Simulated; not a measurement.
Start from CdF2 in the fluorite structure (space group Fm-3m, No. 225; a = 5.4815 Å).

Structures relaxed with PBE, PAW, 420 eV (no SOC).

Base:

Simulated powder pattern, Mo Kα, λ = 0.71073 Å (kinematic, ideal powder, no thermal factors, no anomalous dispersion; the 8 strongest lines at most, above 2 %, up to 2θ = 40°):

```csv
2θ (°),I/Imax (%),hkl
12.89,100,(111)
14.90,22,(200)
21.13,70,(220)
24.83,50,(311)
30.06,11,(400)
32.83,20,(331)
37.04,21,(422)
39.37,15,(511)
```

After one change:

Simulated powder pattern, Mo Kα, λ = 0.71073 Å (kinematic, ideal powder, no thermal factors, no anomalous dispersion; the 8 strongest lines at most, above 2 %, up to 2θ = 40°):

| 2θ (°) | I/Imax (%) |
|---|---|
| 12.52 | 100 |
| 14.46 | 22 |
| 20.51 | 71 |
| 24.10 | 51 |
| 29.16 | 11 |
| 31.85 | 21 |
| 35.92 | 22 |
| 38.18 | 15 |

Task: Which of these changes matches the shifts?
(A) isotropic strain −1.00 %
(B) isotropic strain +3.00 %
(C) isotropic strain −3.00 %
(D) isotropic strain −2.50 %

Result: B, isotropic strain +3.00 %. Its volume per atom is 15.00 Å³ against 13.73 Å³, and its space group is Fm-3m (No. 225).

Stability against distortions was not tested.
